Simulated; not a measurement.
**HgSe with two functionals, biaxial strain −0.24 %, plane normal [111], relaxed out of plane**

The parent structure is HgSe in the zinc blende structure (space group F-43m, No. 216; a = 6.260 Å). Axes: x, y, z lie along the cube axes.

(Cell as relaxed with PBE.)

Levels (PAW): PBE (420 eV, scalar-relativistic without spin-orbit coupling); r2SCAN (500 eV, without spin-orbit coupling).

Each level relaxes its own structure.

| base | PBE | r2SCAN |
|---|---|---|
| volume per atom | 30.66 Å³ | 29.55 Å³ |
| lattice parameter a | 6.260 Å | 6.183 Å |
| band gap | zero | zero |

The change: biaxial strain −0.24 %, plane normal [111], relaxed out of plane (Cartesian); in-plane vectors clamped, the third vector and the atoms free.

```csv
quantity,PBE,r2SCAN
shortest interatomic distance,2.707 Å,?
"pressure (mean of the normal stresses, compression positive)",0.1 GPa,?
energy relative to the base (free energy F),+0.1 meV/atom,?
```

Problem. What does r2SCAN give?

Solution. 
- shortest interatomic distance, r2SCAN: 2.675 Å
- pressure (mean of the normal stresses, compression positive), r2SCAN: 0.1 GPa
- energy relative to the base (free energy F), r2SCAN: +0.1 meV/atom

PBE's shortest interatomic distance lies 0.032 Å above r2SCAN's (1.2 %); the two agree on the pressure and energy relative to the base. Neither level is exact; r2SCAN is the comparison here, not a measurement.

The mesh was chosen for an insulator and is coarse for the gapless case. With Hg present, leaving out spin-orbit coupling can change the band edges. Stability against distortions was not tested. All final runs are without spin polarisation. The zero or small gap of HgSe can change with the level of theory.
